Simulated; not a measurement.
Step 2 of the relaxation of O on the C site in 2H silicon carbide, charge +2: positions (Å) and forces (eV/Å). Computed with PBE, PAW (plane waves to 420 eV). 2×2×2 shifted k-points, no spin polarisation. The relaxation began from the geometry relaxed at the charge before, with small random moves. Other starts of this defect can end lower.

```
96
Lattice="9.2765 0.0000 0.0000 0.0000 10.7116 0.0000 0.0000 0.0000 10.1479" Properties=species:S:1:pos:R:3:forces:R:3 pbc="T T T"
Si    -0.0395     1.8022    -0.0745    0.3094    0.0092   -0.4150
Si    -0.0471     3.6252     2.5235    0.3056    0.5921    0.4446
Si     1.8260     0.7432     2.6354   -0.5278   -0.3643    0.2909
Si     1.5463     4.4771    -0.0097    0.0616   -0.3709    0.0286
O     -0.1820     1.9095     1.8175    0.3065   -0.4621    0.2642
C     -0.0027     3.5420     4.4153    0.0809    0.0261   -0.1915
C      1.5760     0.8847     4.4886   -0.0984   -0.0951   -1.0180
C      1.5244     4.4365     1.9021   -0.0178   -0.3637   -0.0628
Si     0.0159     1.7806     5.0704   -0.2528    0.0658    0.2320
Si    -0.0011     3.5735     7.6059   -0.0332   -0.0122   -0.0638
Si     1.5448     0.8950     7.6290   -0.1307   -0.0199   -0.0950
Si     1.5520     4.4627     5.0750   -0.0647   -0.0724   -0.0436
C      0.0009     1.7864     6.9848    0.0680   -0.0553   -0.2249
C     -0.0122     3.5620     9.5324    0.1250    0.3163    0.0098
C      1.5085     0.9029     9.5651    0.4757   -0.0394    0.1712
C      1.5415     4.4575     6.9814    0.0264    0.0264    0.0097
Si    -0.0087     7.1324    -0.0018    0.0715    0.0498   -0.0645
Si     0.0083     8.9024     2.5585   -0.2474    0.1814   -0.0215
Si     1.5336     6.2321     2.5414   -0.0315    0.2340    0.0914
Si     1.5411     9.7937    -0.0206    0.0679    0.2849    0.0997
C     -0.0040     7.1410     1.9029   -0.0128   -0.1323    0.0570
C      0.0109     8.9188     4.4513    0.0247    0.0907    0.0248
C      1.5470     6.2398     4.4440    0.0031    0.0176   -0.0114
C      1.5490     9.7742     1.8968    0.0491    0.8105    0.1566
Si     0.0044     7.1330     5.0816   -0.0226   -0.0527    0.0147
Si     0.0016     8.9258     7.6120   -0.1192   -0.0696   -0.0824
Si     1.5450     6.2506     7.6093   -0.0015   -0.0554    0.0112
Si     1.5543     9.7973     5.1022   -0.0613   -0.2748    0.0747
C      0.0013     7.1417     6.9835    0.0045    0.0361   -0.0011
C     -0.0085     8.9257     9.5198    0.1869   -0.2163   -0.0674
C      1.5404     6.2383     9.5214   -0.0096    0.2721   -0.1167
C      1.5461     9.8217     6.9975    0.0782    0.0534    0.0806
Si     3.1044     1.8013     0.0014   -0.3084   -0.2360   -0.4916
Si     3.0991     3.5871     2.5625   -0.0952    0.0759   -0.2298
Si     4.6692     0.8804     2.5521   -0.1431   -0.1530    0.0623
Si     4.6398     4.4754    -0.0057   -0.0270   -0.0120   -0.0089
C      3.1048     1.8001     1.8927    0.0238    0.0205    0.3535
C      3.0958     3.5675     4.4461   -0.0271   -0.0754    0.1681
C      4.6457     0.8899     4.4547    0.0028    0.0371   -0.1532
C      4.6346     4.4749     1.9024   -0.1324   -0.0088    0.0585
Si     3.1128     1.7912     5.1009    0.2655    0.2887    0.1752
Si     3.0935     3.5701     7.6145    0.0006    0.1120   -0.0235
Si     4.6397     0.8904     7.6131   -0.0117   -0.1179   -0.0660
Si     4.6371     4.4718     5.0802    0.0340    0.0678    0.0726
C      3.0873     1.7839     6.9988    0.0753   -0.0238    0.0100
C      3.0957     3.5746     9.5210   -0.1396    0.0451    0.1059
C      4.6327     0.8909     9.5163   -0.0227    0.0496    0.0761
C      4.6366     4.4632     6.9850   -0.0357    0.0214   -0.0666
Si     3.0906     7.1342    -0.0073   -0.0120    0.0136    0.0152
Si     3.1143     8.8905     2.5515    0.1581   -0.1860   -0.0027
Si     4.6396     6.2635     2.5392    0.0460   -0.1406    0.0677
Si     4.6423     9.8192     0.0001   -0.0504   -0.0834   -0.1489
C      3.0818     7.1163     1.9027   -0.0129    0.1496   -0.0096
C      3.0969     8.9225     4.4524    0.0166    0.0365   -0.0563
C      4.6405     6.2535     4.4440    0.0023   -0.0407   -0.0303
C      4.6400     9.8159     1.9050   -0.0252    0.0569    0.1333
Si     3.0952     7.1349     5.0815   -0.0007   -0.0496   -0.0006
Si     3.0975     8.9197     7.6133    0.0095    0.0398   -0.0153
Si     4.6392     6.2524     7.6107    0.0073   -0.0182   -0.0572
Si     4.6450     9.8162     5.0850    0.0882   -0.1588    0.0273
C      3.0908     7.1410     6.9839   -0.0089   -0.0478   -0.0062
C      3.0903     8.9251     9.5183    0.0813   -0.0046    0.0305
C      4.6406     6.2553     9.5131   -0.0330   -0.0283    0.0659
C      4.6386     9.8173     6.9847    0.0038    0.0427    0.0181
Si     6.1651     1.8020    -0.0195    0.0827   -0.3217    0.1468
Si     6.1669     3.6045     2.5506   -0.1076   -0.4962   -0.0048
Si     7.6576     0.8610     2.5376   -0.3719    0.3068    0.1599
Si     7.7122     4.4707    -0.0288   -0.0475    0.0553    0.3475
C      6.1691     1.7893     1.8988    0.3999    0.3753    0.0026
C      6.1801     3.5768     4.4508    0.0141   -0.0611   -0.0961
C      7.7632     0.8903     4.4036   -0.1368    0.2505    0.1737
C      7.7054     4.4625     1.9054    0.1329    0.1056   -0.3743
Si     6.1852     1.7960     5.0740    0.2178   -0.0592    0.0004
Si     6.1829     3.5755     7.6001   -0.0187   -0.1029    0.0516
Si     7.7294     0.8913     7.5970    0.0378    0.0349    0.1688
Si     7.7281     4.4609     5.0727   -0.0485    0.0390    0.0377
C      6.1882     1.7786     6.9799   -0.0135    0.1329   -0.0337
C      6.1785     3.5641     9.5144   -0.0340    0.2516   -0.1415
C      7.7369     0.8991     9.5413   -0.4968   -0.1049   -0.2343
C      7.7333     4.4624     6.9792    0.0461   -0.0296   -0.0218
Si     6.1812     7.1493    -0.0081    0.0900   -0.0924    0.0124
Si     6.1900     8.9388     2.5432    0.0216   -0.1633   -0.0365
Si     7.7207     6.2638     2.5407    0.1005   -0.0393    0.0576
Si     7.7399     9.8100    -0.0230   -0.2083    0.1306    0.3350
C      6.1884     7.1554     1.9002   -0.0229    0.0579    0.0210
C      6.1952     8.9245     4.4399   -0.0722    0.1414    0.0568
C      7.7354     6.2441     4.4451   -0.0031    0.0047   -0.0489
C      7.7589     9.8560     1.9031    0.2155   -0.4367   -0.2812
Si     6.1886     7.1399     5.0756   -0.0142   -0.0350    0.0394
Si     6.1854     8.9226     7.6061   -0.0207    0.0736    0.0295
Si     7.7310     6.2503     7.6044   -0.0325    0.0686   -0.0185
Si     7.7398     9.8120     5.0691    0.0078   -0.1057    0.0623
C      6.1845     7.1441     6.9794    0.0377   -0.0614   -0.0141
C      6.1916     8.9312     9.5183   -0.0834    0.0617   -0.0679
C      7.7284     6.2479     9.5098   -0.0814    0.0137    0.0429
C      7.7308     9.8276     6.9787    0.0678   -0.0768   -0.0293
```

The cell's energy here lies 0.28 eV above the relaxed end, reached after 6 steps.
